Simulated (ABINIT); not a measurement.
Worked example: relaxation of the atoms of KBr (rock salt with one atom displaced, which lowers the symmetry to I4mm; 2 atoms in the cell) in ABINIT.

Computed with PBE, norm-conserving pseudopotentials (PseudoDojo nc-sr-05 PBE standard) (plane waves; ABINIT).

This input was run:

```
# KBr, PseudoDojo nc-sr-05 PBE standard
pp_dirpath "./"
pseudos "K.upf, Br.upf"
acell 8.7750759790 8.7750759790 8.7750759790
rprim
        -0.0000000000    0.7071067812    0.7071067812
         0.7071067812    0.0000000000    0.7071067812
         0.7071067812    0.7071067812    0.0000000000
natom 2
ntypat 2
znucl 19 35
typat 1 2
xcart
         3.2835000000    3.2835000000    0.1499968470
         3.2835000000    3.2835000000    3.2835000000
      Angstrom
ecut 37
occopt 3
tsmear 0.00036749
nband 13
kptopt 1
ngkpt 4 4 4
nshiftk 1
shiftk 0 0 0
nstep 60
tolvrs 1.0e-12
ionmov 2
ntime 40
tolmxf 1.94e-05
prtwf 0
prtden 0
prtvol 1
enunit 2
```

The program printed (abridged):

```
--- !BeginCycle
solver: {iscf: 7, nstep: 60, nline: 4, wfoptalg: 0, }
tolerances: {tolvrs: 1.00E-12, }
...

     iter   Etot(hartree)      deltaE(h)  residm     vres2
 ETOT  1  -45.896345111267    -4.590E+01 2.681E-02 1.326E+02
 ETOT  2  -45.916889952082    -2.054E-02 1.023E-02 6.644E+00
 ETOT  3  -45.917320103432    -4.302E-04 4.547E-03 7.716E-01
 ETOT  4  -45.917331846529    -1.174E-05 1.841E-03 7.388E-02
 ETOT  5  -45.917332830161    -9.836E-07 2.008E-03 3.193E-03
   [... 3 lines left out ...]
 ETOT  9  -45.917333330368    -5.457E-12 2.160E-04 5.813E-09
 ETOT 10  -45.917333330368    -5.684E-14 8.166E-05 8.549E-11
 ETOT 11  -45.917333330368     2.132E-14 1.096E-04 8.872E-12
 ETOT 12  -45.917333330368     2.842E-14 4.397E-05 9.249E-13
 At SCF step   12       vres2   =  9.25E-13 < tolvrs=  1.00E-12 =>converged.

 Cartesian components of stress tensor (hartree/bohr^3)
  sigma(1 1)= -3.16442476E-05  sigma(3 2)=  0.00000000E+00
  sigma(2 2)= -3.16442476E-05  sigma(3 1)=  0.00000000E+00
  sigma(3 3)= -4.88324543E-05  sigma(2 1)=  0.00000000E+00

---OUTPUT-----------------------------------------------------------------------

 Cartesian coordinates (xcart) [bohr]
  6.20491575733001E+00  6.20491575733001E+00  2.83452961626349E-01
  6.20491575733001E+00  6.20491575733001E+00  6.20491575733001E+00
 Reduced coordinates (xred)
  2.28410000995148E-02  2.28410000995148E-02  9.77159004257334E-01
  5.00000002178424E-01  5.00000002178424E-01  5.00000002178424E-01
 Cartesian forces (fcart) [Ha/bohr]; max,rms= 4.07647E-03 2.35355E-03 (free atoms)
   [... lines left out ...]
 At Broyd/MD step   5, gradients are converged :
 Fermi (or HOMO) energy (hartree) =   0.04973   Average Vxc (hartree)=  -0.27758
 Fermi (or HOMO) energy (eV) =   1.35314   Average Vxc (eV)=  -7.55332
total_energy        : -4.59178925398761E+01
   [... lines left out ...]
...

     1       -0.011420431061     -0.011420431061      0.011420431061
     2        0.011420431061      0.011420431061     -0.011420431061

-Cartesian components of stress tensor (GPa)         [Pressure=  9.6718E-01 GPa]
- sigma(1 1)= -9.67182587E-01  sigma(3 2)=  0.00000000E+00
- sigma(2 2)= -9.67182587E-01  sigma(3 1)=  0.00000000E+00
- sigma(3 3)= -9.67182211E-01  sigma(2 1)=  0.00000000E+00

 Calculation completed.
```

The run converged. 

Summary of the result:
```
Property                                               Result
------------------------------------------------  -----------
Free energy E − TS                                -1249.49 eV
Top of the valence band (on the code's own zero)      0.08 eV
Gap on the k-point mesh                               4.48 eV
Pressure                                             0.97 GPa
Relaxation steps                                            5
```

The starting cell has typed, rounded lattice constants, without a prior relaxation at this level. Its lattice was rescaled by up to half a per cent. For this run, on top of that: one atom moved by 0.15 angstrom. With the cell held fixed, the relaxation brought the atoms back to the ideal rock-salt arrangement (Fm-3m), so the results are those of rock salt at this lattice constant.

Cost on one core of a shared machine: roughly 80 s.
